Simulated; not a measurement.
Consider SnO2 in the rutile structure (space group P4_2/mnm, No. 136).

```xyz
6
Lattice="4.7692 0.0000 0.0000 0.0000 4.7692 0.0000 0.0000 0.0000 3.2120" Properties=species:S:1:pos:R:3 pbc="T T T"
Sn     0.0000     0.0000     0.0000
Sn     2.3846     2.3846     1.6060
O      1.4607     1.4607     0.0000
O      3.8453     0.9239     1.6060
O      0.9239     3.8453     1.6060
O      3.3085     3.3085     0.0000
```

Cartesian axes are those of the cell as printed.

Level of theory: DFT with PBEsol, PAW potentials and a 420 eV plane-wave cutoff, no spin-orbit coupling.

Base values:

| Property | Result |
|---|---|
| Electron mass | 0.17 mₑ along c, 0.19 mₑ across (at Γ) |
| Valence-band top at Γ | 0.00, -0.77, -0.77 eV |
| Shortest interatomic distance | 2.066 Å |

Perturbation: uniaxial stress, 3 GPa tension along z; all other stress components relax to zero.

Question: Predict the new strain response.

Answer: The strain response (xx, yy, zz) amounts to (−0.37, −0.37, +1.03) %.

Question: Predict the new electron mass.

Answer: The electron mass becomes 0.16 mₑ along z, 0.18 mₑ across (at Γ) (base: 0.17 mₑ along c, 0.19 mₑ across (at Γ)).

Question: Estimate the effect on the energy relative to the base.

Answer: The energy rises by 1.1 meV/atom.

Question: Predict the new valence-band top at Γ.

Answer: The valence-band top at Γ (three highest levels, from the VBM) changes from 0.00, -0.77, -0.77 eV to 0.00, -0.75, -0.75 eV.

Question: Estimate the effect on the shortest interatomic distance.

Answer: The shortest interatomic distance decreases by 0.0054 Å, from 2.066 Å to 2.060 Å.

The levels and masses belong to the bands next to the band gap. Masses are band curvatures over ±0.01 Å⁻¹ around the edge. Stability under load was not tested beyond the relaxation.
